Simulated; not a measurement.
## Point defect Fe on the W site (Fe_W) in monolayer 1H WS2

These are PBE, PAW (plane waves to 420 eV) values and carry that method's errors. A 4×4×1 supercell of 48 sites was used; the energies come from a 3×3×1 Γ-centred sampling of its zone. Site at the start: the W site. These values are not converged in cell size to better than tenths of an eV.  Spin–orbit coupling is left out, which matters for these heavy elements, and no Hubbard U is applied to the open shells. Each state is the lowest found from its start.

Formation energies E_f are those of the neutral cell. Chemical conditions: S-rich (Δμ(W) = -2.52 eV, Δμ(Fe) = -1.62 eV, bounded by FeS2 (Pnnm); only phases computed here count, gases as isolated molecules at 0 K); W-rich (Δμ(W) = 0.00 eV, Δμ(Fe) = -0.056 eV, bounded by Fe2W (P6_3/mmc); only phases computed here count, gases as isolated molecules at 0 K). Reference phases: Fe: bcc Fe, ferromagnetic, W: bcc W.

```tsv
charge	moment (μB)	point group	largest move off a lattice site (Å)	E_f, S-rich (eV)	E_f, W-rich (eV)	above the lowest spin state (eV)
0	2.0	C1	0.22	2.15	3.10	0.00
0	not spin-polarised	C2v	0.28	2.17	3.12	0.01
```

Point groups are those of the whole cell at tolerances of 0.03 and 0.1 Å ("near" where only the looser one holds); none is given for unsettled states.

All states together cost very roughly 5 core-hours.
